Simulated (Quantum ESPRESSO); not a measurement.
# Input and output of a self-consistent single point for Zn3S2O9 (P2_1/m, 28 atoms in the cell) (Quantum ESPRESSO)

Method of the run: PBEsol, GBRV 1.5 ultrasoft (PBESOL) pseudopotentials (plane waves; Quantum ESPRESSO).

Input:

```fortran
&CONTROL
   calculation = 'scf'
   prefix = 'scf'
   outdir = './out'
   pseudo_dir = './'
   verbosity = 'high'
   tprnfor = .true.
   tstress = .true.
/
&SYSTEM
   ibrav = 0
   nat = 28
   ntyp = 3
   ecutwfc = 50
   ecutrho = 250
   occupations = 'fixed'
   nbnd = 128
/
&ELECTRONS
   conv_thr = 1.0d-9
   mixing_beta = 0.4
/
ATOMIC_SPECIES
Zn    65.3800  zn_pbesol_v1.uspp.F.UPF
S     32.0600  s_pbesol_v1.4.uspp.F.UPF
O     15.9990  o_pbesol_v1.2.uspp.F.UPF
ATOMIC_POSITIONS {crystal}
Zn    0.000000000    0.500000000    0.000000000
Zn    0.000000000    0.000000000    0.000000000
Zn    0.881880000    0.750000000    0.256860000
Zn    0.118120000    0.250000000    0.743140000
Zn    0.611100000    0.750000000    0.776810000
Zn    0.388900000    0.250000000    0.223190000
S     0.158120000    0.750000000    0.714210000
S     0.841880000    0.250000000    0.285790000
S     0.450600000    0.750000000    0.299800000
S     0.549400000    0.250000000    0.700200000
O     0.877040000    0.750000000    0.007690000
O     0.122960000    0.250000000    0.992310000
O     0.931110000    0.070790000    0.241830000
O     0.068890000    0.929210000    0.758170000
O     0.068890000    0.570790000    0.758170000
O     0.931110000    0.429210000    0.241830000
O     0.678790000    0.070240000    0.786180000
O     0.321210000    0.929760000    0.213820000
O     0.321210000    0.570240000    0.213820000
O     0.678790000    0.429760000    0.786180000
O     0.618810000    0.250000000    0.166250000
O     0.381190000    0.750000000    0.833750000
O     0.886410000    0.250000000    0.486320000
O     0.113590000    0.750000000    0.513680000
O     0.470820000    0.250000000    0.494670000
O     0.529180000    0.750000000    0.505330000
O     0.620590000    0.750000000    0.254450000
O     0.379410000    0.250000000    0.745550000
K_POINTS {automatic}
2 2 2  1 1 1
CELL_PARAMETERS {angstrom}
   7.546284000     0.000000000     0.000000000
   0.000000000     6.791778000     0.000000000
  -3.769371000     0.000000000     7.161697000
```

Log, with long lists cut:

```
     Message from routine setup:
     using ibrav=0 with symmetry is DISCOURAGED, use correct ibrav instead
     G-vector sticks info
     --------------------
     sticks:   dense  smooth     PW     G-vecs:    dense   smooth      PW
     Sum        3647    2913    777               165367   118241   16339

     bravais-lattice index     =            0
     lattice parameter (alat)  =      14.2604  a.u.
     unit-cell volume          =    2477.0181 (a.u.)^3
     number of atoms/cell      =           28
     number of atomic types    =            3
     number of electrons       =       252.00
     number of Kohn-Sham states=          128
     kinetic-energy cutoff     =      50.0000  Ry
     charge density cutoff     =     250.0000  Ry
     scf convergence threshold =      1.0E-09
     mixing beta               =       0.4000
     number of iterations used =            8  plain     mixing
     Exchange-correlation= SLA  PW   PSX  PSC
                           (   1   4  10   8   0   0   0)

     crystal axes: (cart. coord. in units of alat)
               a(1) = (   1.000000   0.000000   0.000000 )
               a(2) = (   0.000000   0.900016   0.000000 )
               a(3) = (  -0.499500   0.000000   0.949036 )

     reciprocal axes: (cart. coord. in units 2 pi/alat)
               b(1) = (  1.000000 -0.000000  0.526324 )
               b(2) = (  0.000000  1.111091 -0.000000 )
               b(3) = (  0.000000  0.000000  1.053701 )

     ./zn_pbesol_v1.uspp.F.UPF
     Pseudo is Ultrasoft, Zval = 20.0
     Using radial grid of  943 points,  6 beta functions with:
     Q(r) pseudized with  8 coefficients,  rinner =    1.100   1.100   1.100
                                                       1.100   1.100

     ./s_pbesol_v1.4.uspp.F.UPF
     Pseudo is Ultrasoft + core correction, Zval =  6.0
     Using radial grid of  907 points,  6 beta functions with:
   [... lines left out ...]
         2        Zn     tau(   2) = (  0.0000000  0.0000000  0.0000000  )
         3        Zn     tau(   3) = (  0.8818800  0.7500000  0.2568600  )
         4        Zn     tau(   4) = (  0.1181200  0.2500000  0.7431400  )
         5        Zn     tau(   5) = (  0.6111000  0.7500000  0.7768100  )
         6        Zn     tau(   6) = (  0.3889000  0.2500000  0.2231900  )
   [... 17 lines left out ...]
        24        O      tau(  24) = (  0.1135900  0.7500000  0.5136800  )
        25        O      tau(  25) = (  0.4708200  0.2500000  0.4946700  )
        26        O      tau(  26) = (  0.5291800  0.7500000  0.5053300  )
        27        O      tau(  27) = (  0.6205900  0.7500000  0.2544500  )
        28        O      tau(  28) = (  0.3794100  0.2500000  0.7455500  )

     number of k points=     2
                       cart. coord. in units 2pi/alat
        k(    1) = (   0.2500000   0.2777728   0.3950061), wk =   1.0000000
        k(    2) = (   0.2500000   0.2777728  -0.1318442), wk =   1.0000000

     Dense  grid:   165367 G-vectors     FFT dimensions: (  72,  72,  80)

     Smooth grid:   118241 G-vectors     FFT dimensions: (  72,  60,  72)

     Initial potential from superposition of free atoms

     starting charge     251.9990, renormalised to     252.0000
     Self-consistent Calculation

     iteration #  1     ecut=    50.00 Ry     beta= 0.40
     Davidson diagonalization with overlap

---- Real-time Memory Report at c_bands before calling an iterative solver
           592 MiB given to the printing process from OS
           267 MiB allocation reported by mallinfo(arena+hblkhd)
------------------
     ethr =  1.00E-02,  avg # of iterations =  2.0

     total energy              =   -3442.13956813 Ry
     estimated scf accuracy    <       6.44934395 Ry

     iteration #  2     ecut=    50.00 Ry     beta= 0.40
     Davidson diagonalization with overlap

---- Real-time Memory Report at c_bands before calling an iterative solver
           787 MiB given to the printing process from OS
           335 MiB allocation reported by mallinfo(arena+hblkhd)
------------------
     ethr =  2.56E-03,  avg # of iterations =  3.0

     total energy              =   -3443.94204442 Ry
     estimated scf accuracy    <       0.39270750 Ry

     iteration #  3     ecut=    50.00 Ry     beta= 0.40
   [... lines left out ...]
------------------
     ethr =  1.56E-04,  avg # of iterations =  4.5

     total energy              =   -3443.95379637 Ry
     estimated scf accuracy    <       0.10859094 Ry

   [... 10 blocks of this kind left out ...]

     iteration # 14     ecut=    50.00 Ry     beta= 0.40
     Davidson diagonalization with overlap

---- Real-time Memory Report at c_bands before calling an iterative solver
           816 MiB given to the printing process from OS
           364 MiB allocation reported by mallinfo(arena+hblkhd)
------------------
     ethr =  1.49E-12,  avg # of iterations =  5.0

     total energy              =   -3443.96979254 Ry
     estimated scf accuracy    <          2.5E-09 Ry

     iteration # 15     ecut=    50.00 Ry     beta= 0.40
     Davidson diagonalization with overlap

---- Real-time Memory Report at c_bands before calling an iterative solver
           816 MiB given to the printing process from OS
           364 MiB allocation reported by mallinfo(arena+hblkhd)
------------------
     ethr =  1.01E-12,  avg # of iterations =  3.0
     End of self-consistent calculation

          k = 0.2500 0.2778 0.3950 ( 14792 PWs)   bands (ev):

  -118.8633-118.8633-118.8208-118.8208-118.6500-118.6500 -73.2576 -73.2576
   -73.2317 -73.2317 -73.2035 -73.2035 -73.1885 -73.1884 -73.1816 -73.1816
   -73.1506 -73.1506 -73.0529 -73.0529 -73.0367 -73.0366 -72.9327 -72.9321
   -18.6140 -18.5900 -18.4996 -18.4704 -14.6569 -14.5916 -14.5487 -14.5191
   -14.4691 -14.4512 -14.4400 -14.4139 -14.4056 -14.3918 -14.2907 -14.2825
   -12.7136 -12.5631  -5.5019  -5.2846  -5.2352  -5.0633  -3.2289  -3.0907
    -3.0727  -2.9658  -2.8450  -2.6991  -2.6449  -2.5956  -2.5654  -2.4875
    -2.4448  -2.4093  -1.3946  -1.1810  -1.0455  -1.0318  -0.6881  -0.5998
    -0.5660  -0.5179  -0.4842  -0.4151  -0.4033  -0.3668  -0.3643  -0.3303
    -0.2913  -0.2122  -0.2018  -0.1706  -0.1617  -0.0818  -0.0657  -0.0240
    -0.0081   0.0457   0.1158   0.1457   0.2025   0.2146   0.2244   0.3121
     0.5999   0.7111   0.8231   0.9530   1.0452   1.1089   1.1576   1.2965
     1.3885   1.4627   1.5075   1.5587   1.6802   1.7492   1.8314   1.9208
     2.0020   2.0619   2.1125   2.1572   2.3413   2.5135   2.6388   2.7249
     2.8405   2.9455   3.1672   3.2939   3.4639   3.5340   3.5919   3.6496
     3.7212   3.7580   3.7876   3.8585   3.8987   3.9899   8.6149   9.2551

     occupation numbers
     1.0000   1.0000   1.0000   1.0000   1.0000   1.0000   1.0000   1.0000
     1.0000   1.0000   1.0000   1.0000   1.0000   1.0000   1.0000   1.0000
     1.0000   1.0000   1.0000   1.0000   1.0000   1.0000   1.0000   1.0000
     1.0000   1.0000   1.0000   1.0000   1.0000   1.0000   1.0000   1.0000
     1.0000   1.0000   1.0000   1.0000   1.0000   1.0000   1.0000   1.0000
     1.0000   1.0000   1.0000   1.0000   1.0000   1.0000   1.0000   1.0000
     1.0000   1.0000   1.0000   1.0000   1.0000   1.0000   1.0000   1.0000
     1.0000   1.0000   1.0000   1.0000   1.0000   1.0000   1.0000   1.0000
     1.0000   1.0000   1.0000   1.0000   1.0000   1.0000   1.0000   1.0000
     1.0000   1.0000   1.0000   1.0000   1.0000   1.0000   1.0000   1.0000
     1.0000   1.0000   1.0000   1.0000   1.0000   1.0000   1.0000   1.0000
   [... lines left out ...]
     highest occupied, lowest unoccupied level (ev):     4.0472    8.1778
!    total energy              =   -3443.96979254 Ry
   [... lines left out ...]

     convergence has been achieved in  15 iterations

     Forces acting on atoms (cartesian axes, Ry/au):

     atom    1 type  1   force =     0.00000000    0.00000000    0.00000000
     atom    2 type  1   force =    -0.00000000    0.00000000   -0.00000000
     atom    3 type  1   force =    -0.00352404    0.00000000    0.00206671
     atom    4 type  1   force =     0.00352404   -0.00000000   -0.00206671
     atom    5 type  1   force =    -0.00354160    0.00000000   -0.00070841
     atom    6 type  1   force =     0.00354160    0.00000000    0.00070841
   [... 17 lines left out ...]
     atom   24 type  3   force =    -0.01227862    0.00000000    0.01735983
     atom   25 type  3   force =    -0.00128466    0.00000000    0.02056774
     atom   26 type  3   force =     0.00128466    0.00000000   -0.02056774
     atom   27 type  3   force =    -0.01947119   -0.00000000    0.00449417
     atom   28 type  3   force =     0.01947119    0.00000000   -0.00449417

     Total force =     0.081641     Total SCF correction =     0.000081

          total   stress  (Ry/bohr**3)                   (kbar)     P=      -69.68
  -0.00045940   0.00000000  -0.00000161          -67.58        0.00       -0.24
   0.00000000  -0.00047784   0.00000000            0.00      -70.29        0.00
  -0.00000161   0.00000000  -0.00048373           -0.24        0.00      -71.16

   JOB DONE.
```

The run converged in 15 iterations.

The starting cell comes from a database of computed structures (which also holds hypothetical and non-ambient phases and stackings), without a prior relaxation at this level. Its lattice was rescaled by a random factor within 2.5 % of one. With a pressure of about -7 GPa the cell is away from its equilibrium volume at this level. The shifted mesh does not hold Γ, so a gap read on it misses any band edge there.

Cost on one core of a shared machine: roughly 3 min.
